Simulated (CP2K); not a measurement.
## Converging the k-point mesh: AlN (R3m, 2 atoms in the cell)

```
AlN
1.0
    3.11261     0.00000     0.00000
    1.55631     2.69560     0.00000
    1.55631     0.89853     2.54144
Al N
1 1
Direct
  0.00656   0.00656   0.00656
  0.25000   0.25000   0.25000
```

Level of theory: PBEsol, GPW, DZVP-MOLOPT-SR-GTH basis, GTH-PBE potentials (GTH_POTENTIALS) (CP2K 2026.2).

Base settings: CUTOFF = 400 Ry; REL_CUTOFF = 60 Ry; SMEAR/METHOD = FERMI_DIRAC; ELECTRONIC_TEMPERATURE = 580.23 K; KPOINTS/SCHEME = MONKHORST-PACK 4 4 4; GAMMA_CENTERED = T; XC_FUNCTIONAL = PBE:PBESOL; Al/BASIS_SET = DZVP-MOLOPT-SR-GTH-q3; Al/POTENTIAL = GTH-PBE-q3; N/BASIS_SET = DZVP-MOLOPT-SR-GTH-q5.

Moved along: GAMMA_CENTERED.

The second cell is the first with its lattice scaled by 0.98.

Only quantities that move along the ladder and can be compared are tabulated.

The starting cell has typed, rounded lattice constants, without a prior relaxation at this level. Its lattice was rescaled by up to half a per cent. One atom was moved a little off its site on purpose. Values carry the incompleteness of an atom-centred basis. The potentials were made for another functional than the one used.

Steps (KPOINTS/SCHEME): MONKHORST-PACK 2 2 2; MONKHORST-PACK 3 3 3; MONKHORST-PACK 4 4 4; MONKHORST-PACK 5 5 5; MONKHORST-PACK 6 6 6; MONKHORST-PACK 7 7 7; MONKHORST-PACK 8 8 8; MONKHORST-PACK 9 9 9; MONKHORST-PACK 10 10 10; MONKHORST-PACK 11 11 11; MONKHORST-PACK 12 12 12; MONKHORST-PACK 14 14 14; MONKHORST-PACK 15 15 15; MONKHORST-PACK 17 17 17.

Q: What is the coarsest KPOINTS/SCHEME that holds the free energy within 1 meV/atom of the last step, with all finer ones?

A: MONKHORST-PACK 7 7 7; the step before is off by 1.1 meV/atom.

Q: What is the coarsest KPOINTS/SCHEME that holds the energy of the compressed cell less the first within 0.5 meV/atom of the last step, with all finer ones?

A: MONKHORST-PACK 4 4 4; the step before is off by 1.8 meV/atom.

| KPOINTS/SCHEME | free energy less the last step's (meV/atom) | energy of the compressed cell less the first (meV/atom) | pressure (GPa) | largest difference of a force vector from the last step's (eV/Å) | gap on the mesh (eV) |
|---|---|---|---|---|---|
| MONKHORST-PACK 2 2 2 | 750.83 | 40.40 | 3.85 | 0.025 | 2.581 |
| MONKHORST-PACK 3 3 3 | 107.58 | 23.91 | -0.08 | 0.001 | 3.931 |
| MONKHORST-PACK 4 4 4 | 20.47 | 22.33 | -0.43 | 0.001 | 3.047 |
| MONKHORST-PACK 5 5 5 | 4.42 | 22.12 | -0.48 | 0.000 | 3.674 |
| MONKHORST-PACK 6 6 6 | 1.08 | 22.12 | -0.47 | 0.000 | 3.074 |
| MONKHORST-PACK 7 7 7 | 0.28 | 22.12 | -0.47 | 0.000 | 3.390 |
| MONKHORST-PACK 8 8 8 | 0.08 | 22.13 | -0.47 | 0.000 | 3.077 |
| MONKHORST-PACK 9 9 9 | 0.02 | 22.13 | -0.47 | 0.000 | 3.268 |
| MONKHORST-PACK 10 10 10 | 0.01 | 22.13 | -0.47 | 0.000 | 3.077 |
| MONKHORST-PACK 11 11 11 | 0.00 | 22.13 | -0.47 | 0.000 | 3.205 |
| MONKHORST-PACK 12 12 12 | 0.00 | 22.13 | -0.47 | 0.000 | 3.077 |
| MONKHORST-PACK 14 14 14 | 0.00 | 22.13 | -0.47 | 0.000 | 3.077 |
| MONKHORST-PACK 15 15 15 | 0.00 | 22.13 | -0.47 | 0.000 | 3.146 |
| MONKHORST-PACK 17 17 17 | 0.00 | 22.13 | -0.47 | 0.000 | 3.131 |

The energy difference between the two cells stays within 1 meV/atom of the last step's from MONKHORST-PACK 4 4 4 on, the total only from MONKHORST-PACK 7 7 7 on: much of the error is common to both cells and cancels.

The gap on the mesh jumps up and down from mesh to mesh; it is no smooth measure of convergence.
